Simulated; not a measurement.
SnO2 under load (space group P4_2/mnm), PBE, rigid bands. Condition of this run: hydrostatic pressure of 2 GPa (compression positive) (the target of the relaxation). Band gap 1.12 eV, N_c = 2.15e18 cm⁻³ and N_v = 4.79e19 cm⁻³ at 300 K, conductivity masses along z (a = (4.75, 0.00, 0.00) Å; b = (0.00, 4.75, 0.00) Å; c = (0.00, 0.00, 3.21) Å) of 0.185 mₑ (electrons) and 1.98 mₑ (holes). Take k_BT = 0.02585 eV.

What built-in voltage has an abrupt junction with N_A = 1e17 and N_D = 1e17 cm⁻³, all dopants ionised?

V_bi = E_g/e − (k_BT/e) ln(N_c N_v/(N_A N_D)) = 1.12 − 0.02585 × 9.24 = 0.88 V, for the computed gap.

Find the intrinsic carrier density and the intrinsic Fermi level.

n_i = √(N_c N_v) exp(−E_g/2k_BT) = 1.01e19 × exp(−21.66) = 4.0e9 cm⁻³. The level lies (k_BT/2) ln(N_v/N_c) = 40 meV from mid-gap (positive towards the conduction band). Each 0.1 eV added to the gap lowers n_i by a factor of 6.9.

A film of it is 8 nm thick, with its normal along the direction named. Estimate the confinement energies in an infinite well.

ħ²π²/(2m t²) = 0.376 eV·nm²/(m/mₑ × t²) gives 31.8 meV for electrons and 2.97 meV for holes, so the gap would widen to about 1.15 eV. Finite barriers and nonparabolic bands lower this, and with several valleys or bands the heaviest mass along the normal sets the lowest level, not this average.

Rigid bands with the computed gap; masses take one relaxation time for all states. Spin-orbit coupling is left out; where it splits the top of the valence band, N_v and the p-type Seebeck coefficient come out somewhat high without it. Geometry: cell and atoms relaxed with PBEsol.
